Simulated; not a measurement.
BeS, alloy series

Base system: BeS in the zinc blende structure (space group F-43m, No. 216; a = 4.8380 Å).

The other end (x = 1) is BeP in the zinc blende structure (space group F-43m, No. 216; a hypothetical phase, not in the database extracts checked): 14.84 Å³/atom, gap zero; this end may not be an ambient phase.

P replaces a fraction x of S; each row is one arrangement (x, atoms in the cell, starting space group or random), fully relaxed.

Method: PBEsol, PAW, cutoff 420 eV, scalar-relativistic without spin-orbit coupling.

Notes on the quantities. mixing energy: to 0.01 eV only: unlike meshes or grids; against an end that may be hypothetical.

```json
[
 {"change": "base", "mixing energy": "–", "volume per atom": "14.15 Å³"},
 {"change": "x(P) = 0.5, 8 atoms, P-4m2", "mixing energy": "-0.01 eV/atom", "volume per atom": "14.32 Å³"},
 {"change": "x(P) = 0.667, 6 atoms, I-4m2", "mixing energy": "-0.04 eV/atom", "volume per atom": "14.23 Å³"},
 {"change": "x(P) = 0.667, 6 atoms, P3m1", "mixing energy": "-0.02 eV/atom", "volume per atom": "14.34 Å³"}
]
```

Each cell is one ordered arrangement of few atoms, which overstates ordering effects compared with a random alloy. Stability against distortions was not tested. All final runs are without spin polarisation. An odd electron count without spin: BeP. In all the alloy rows the cell stretched strongly along c and shrank across it, so these rows are heavily distorted from cubic zinc blende, and their mixing energies include the gain from that distortion.
